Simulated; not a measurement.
Start of a relaxation of rock-salt BaO (1 1 1) on germanium (1 1 1) (film strained to the substrate, started from cuts of the bulks and a machine-learned relaxation; slabs Ge8 and Ba4O4, which can lie off the formulas), prepared with a machine-learned potential:

```
CELL_PARAMETERS angstrom
      4.07293     0.00000     0.04164
     -2.03647     3.52727    -0.00482
     -0.24323    -0.17549    25.92195
ATOMIC_POSITIONS crystal
  Ge 0.78065 0.77453 0.08184
  Ge 0.44133 0.10493 0.04742
  Ge 0.23483 0.49531 0.20976
  Ge 0.89742 0.82648 0.17722
  Ge 0.55365 0.15902 0.33779
  Ge 0.22676 0.49483 0.30580
  Ge 0.73908 0.75972 0.46516
  Ge 0.40839 0.09327 0.43320
  Ba 0.05580 0.42427 0.57993
  Ba 0.69873 0.74806 0.70209
  Ba 0.36243 0.08018 0.82346
  Ba 0.04777 0.42129 0.94637
  O  0.72594 0.75821 0.53472
  O  0.36898 0.08222 0.65074
  O  0.02897 0.41398 0.77097
  O  0.70072 0.74870 0.89268
```

All values below come from PBE (plane waves to 420 eV, PAW). Scalar-relativistic, without spin–orbit coupling; the runs are not spin-polarised. Its k-point mesh 7×7×1, Fermi–Dirac width 0.05 eV.

Held fixed: cell quantities a, b, gamma; free forces relaxed under 0.04 eV/Å.

### Question
What does it relax into, and how much energy is released?

### Answer
The energy falls by 0.234 eV, and the end has space group Cm.

```
CELL_PARAMETERS angstrom
      4.07296     0.00001     0.03957
     -2.03651     3.52724    -0.00018
     -0.25549    -0.14863    25.83365
ATOMIC_POSITIONS crystal
  Ge 0.76743 0.77417 0.07961
  Ge 0.43377 0.10737 0.04362
  Ge 0.10031 0.44074 0.20826
  Ge 0.76686 0.77401 0.17632
  Ge 0.43414 0.10758 0.33695
  Ge 0.10071 0.44086 0.30501
  Ge 0.76809 0.77461 0.46553
  Ge 0.43470 0.10791 0.43372
  Ba 0.10118 0.44125 0.58153
  Ba 0.76607 0.77385 0.70363
  Ba 0.43217 0.10686 0.82524
  Ba 0.09975 0.44051 0.94723
  O  0.76756 0.77440 0.53718
  O  0.43264 0.10698 0.65018
  O  0.09943 0.44024 0.77183
  O  0.76665 0.77365 0.89333
```
